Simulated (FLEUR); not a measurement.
Worked example: self-consistent single point of MoRu (P-6m2, 2 atoms in the cell) in FLEUR.

Method of the run: FLEUR with LDA (Vosko-Wilk-Nusair), all-electron FLAPW (FLEUR), scalar-relativistic valence with spin-orbit coupling in second variation.

```
MoRu
1.0
    2.80380     0.00000     0.00000
   -1.40190     2.42816     0.00000
    0.00000     0.00000     4.50612
Mo Ru
1 1
Direct
  0.66667   0.33333   0.00000
  0.33333   0.66667   0.50000
```

Reference input (self-consistent single point, DFT, LDA (Vosko-Wilk-Nusair), all-electron FLAPW (FLEUR), scalar-relativistic valence): Kmax = 4.1 1/bohr; GmaxXC = 16.4 1/bohr; xcFunctional = vwn; jspins = 1; l_soc = F; mode = hist; fermiSmearingEnergy = 0.00367493 Htr; mesh (inpgen div1-3) = 13 13 7; inpgen gamma flag = false; Gmax = 16.4 1/bohr; numbands = 0; maxIterBroyd = 40. This run's input differs from it in these lines:

```diff
@@ -16,2 +16,3 @@
 &kpt div1=13 div2=13 div3=7 /
+&soc 0.0 0.0 /
 &end /
@@ -29,5 +30,5 @@
       <magnetism jspins="1"/>
-      <soc l_soc="F" theta="0.0" phi="0.0" spav="F"/>
+      <soc l_soc="T" theta="0.0" phi="0.0" spav="F"/>
       <expertModes spex="0" secvar="F"/>
-      <geometryOptimization l_f="T" forcealpha="1.0" forcemix="BFGS" epsdisp="0.00001" epsforce="0.00001"/>
+      <geometryOptimization l_f="F" forcealpha="1.0" forcemix="BFGS" epsdisp="0.00001" epsforce="0.00001"/>
       <ldaU l_linMix="F" mixParam="0.05" spinf="1.0"/>
```

Output (repeated stretches shortened):

```
 Iteration:     1   Distance:      17.80803913 me/bohr^3
 Iteration:     2   Distance:      15.78620864 me/bohr^3
 Iteration:     3   Distance:       6.26841798 me/bohr^3
 Iteration:     4   Distance:       4.67007940 me/bohr^3
 Iteration:     5   Distance:       6.20324786 me/bohr^3
   [... 9 lines left out ...]
 Iteration:    15   Distance:       0.00007499 me/bohr^3
 Iteration:    16   Distance:       0.00004471 me/bohr^3
 Iteration:    17   Distance:       0.00001074 me/bohr^3
 Iteration:    18   Distance:       0.00000662 me/bohr^3
 Run finished successfully
 Stop message:
   all done

[file out, last iteration]
             iter=     18
[...]
          total density-effective poten   -1.3991086850E+04
          total charge density-energy d   -2.4904400273E+02
 Updated energy parameters for spin:           1
[...]
 fermi energy and band-weighting factors:
   [... 8 lines left out ...]

[...]
FERMIE:
          first approx. to ef    (T=0)  :   0.533637 htr   (energy of the highest occ. eigenvalue)
          number of occ. states  (T=0)  :       6408
          first approx. to seigv (T=0)  : -15.535326 htr
          sum of weights of occ. states :  28.000000
          sum of semicore charge        :   0.000000 e
FERHIS:  Fermi-Energy by histogram:
          bandgap                     :   0.000238 htr
   [... lines left out ...]
          charge neutrality (T=0)     :   0.000000    (zero if the highest occ. eigenvalue is "entirely" occupied)
     EF_NEWTON:  Adjust Fermi-Energy by Newton-Method.
 Direct bandgap for spin            1 :    1.0980015273405197E-003  Htr
 ---->    free energy=                     -8572.9042248370 htr
   [... lines left out ...]
 TOTAL FORCE FOR ATOM TYPE=  2  X=  2.649   Y= -1.530   Z=  4.258
                       FX_TOT= 0.000000 FY_TOT= 0.000000 FZ_TOT= 0.000000
No new postions, force convergence required= 0.00001; max force distance= 0.00000
---->    distance of charge densities for spin  1                 it=   18:     0.000007 me/bohr**3
GENERALIZED ANDERSON MIXING: alpha=   0.05000 History-length=17
     ******* it= 18  is completed********
```

The run converged in 18 iterations. 

The starting cell comes from a database of computed structures (which also holds hypothetical and non-ambient phases and stackings), without a prior relaxation at this level. Its lattice was rescaled by a random factor within 2.5 % of one. Values depend on the basis (sphere radii, cutoffs, local orbitals), which need not be converged. The log's line on a gap gives a spacing of levels on this mesh, which the program prints for metals too.

Cost on one core of a shared machine: roughly 5 min.
